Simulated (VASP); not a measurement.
# SnTe: energy against volume

SnTe (rock salt, Fm-3m, 30.293 Å³/atom and stress up to 0.10 GPa in the relaxed cell, cube axes along x, y and z) under an equal strain ε along all three axes. LDA in VASP (plane waves, PAW), 480 eV, 8×8×8 Γ-centred mesh, Gaussian smearing 0.05 eV; ions are relaxed, or left where forces stay under 0.02 eV/Å, within the symmetry of each cell.

Here V stands for volume and E for E less E0.

| volume (Å³/atom) | E less E0 (meV/atom) | pressure (GPa) |
|---|---|---|
| 27.648 | ? | ? |
| 28.512 | 20.36 | 3.69 |
| 28.950 | 11.56 | 2.70 |
| 29.393 | 5.32 | 1.78 |
| 29.841 | 1.50 | 0.91 |
| 30.293 | 0.00 | 0.10 |
| 30.750 | 0.70 | -0.65 |
| 31.211 | 3.49 | -1.34 |
| 31.677 | 8.26 | -1.98 |
| 32.147 | 14.88 | -2.57 |

The 9 complete rows are fitted with the third-order Birch-Murnaghan form, a cubic in V^(-2/3), E against V. With u = V^(-2/3) - 0.1030, the rows have u = 0.0041474, 0.0030639, 0.0019955, 0.0009420, -0.0000945, -0.0011166, -0.0021224, -0.0031141, -0.0040901. Least squares gives E = 0.048 + 564.4·u + 1034772·u² + 2426091·u³. Residuals (row less fit): -0.001, -0.001, 0.006, 0.000, -0.004, -0.005, 0.002, 0.008, -0.004; standard error 0.006 (degrees of freedom: 5). Its minimum lies at u = -0.0002730, so V0 = (0.1027270)^(-3/2) = 30.37. There d²E/du² = 2066000 and d³E/du³ = 1.456e7, so B0 = (4/9) × 30.37^(-7/3) × 2066000 × 0.160218 = 51.1 GPa (the last factor turns the table's units into GPa).

Q: Predict the withheld E at V = 27.648 from the fit, and compare with the calculation.

A: u = 0.0063681, so E = 0.048 + 564.4 × 0.0063681 + 1034772 × 0.0063681² + 2426091 × 0.0063681³ = 46.231 meV/atom. The calculation gives 46.14 meV/atom, 0.091 meV/atom below the prediction (0.2 % of the range of E in the table). The row lies outside the fitted rows, so this is an extrapolation. The scatter of the fitted rows lies at the last printed digit.

This level leaves no gap over 0.05 eV at strain 2.00 %. Spin-orbit coupling is left out, which can shift these values for the heavy elements here. Other structures, which can take over under pressure, weren't tried. The same form fitted to the pressure column gives B0' = 4.6. SnTe stands in this structure, which distorts at low temperature. Rows are the converged runs of the series near zero and its far end; series whose fitted rows scatter by over a few per cent of the range, as at a crossing or softening among them, aren't shown in this form.
